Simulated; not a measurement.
Start of a relaxation of a one-dimensional CsCl body, 8 atoms a period:

```xyz
8
Lattice="14.5000 0.0000 0.0000 0.0000 14.5000 0.0000 0.0000 0.0000 6.6816" Properties=species:S:1:pos:R:3 pbc="T T T"
Cs     5.5796     5.5796     0.0000
Cl     5.5796     5.5796     3.3408
Cl     5.5796     8.9204     0.0000
Cs     5.5796     8.9204     3.3408
Cl     8.9204     5.5796     0.0000
Cs     8.9204     5.5796     3.3408
Cs     8.9204     8.9204     0.0000
Cl     8.9204     8.9204     3.3408
```

Level of theory: PBE (plane waves to 420 eV, PAW). Mesh 1×1×46. No spin polarisation. One-dimensional cell, images about 11 Å apart. A hypothetical model. Fermi–Dirac width 0.02 eV. Atoms and the period are free.

**Question.** What does it relax into, and how much energy is released?

**Answer.** The free energy falls by 0.038 eV a period.

```xyz
8
Lattice="14.5000 0.0000 0.0000 0.0000 14.5000 0.0000 0.0000 0.0000 6.7843" Properties=species:S:1:pos:R:3 pbc="T T T"
Cs     5.5281     5.5281     0.0000
Cl     5.5778     5.5778     3.3921
Cl     5.5778     8.9222     0.0000
Cs     5.5281     8.9719     3.3921
Cl     8.9222     5.5778     0.0000
Cs     8.9719     5.5281     3.3921
Cs     8.9719     8.9719     0.0000
Cl     8.9222     8.9222     3.3921
```
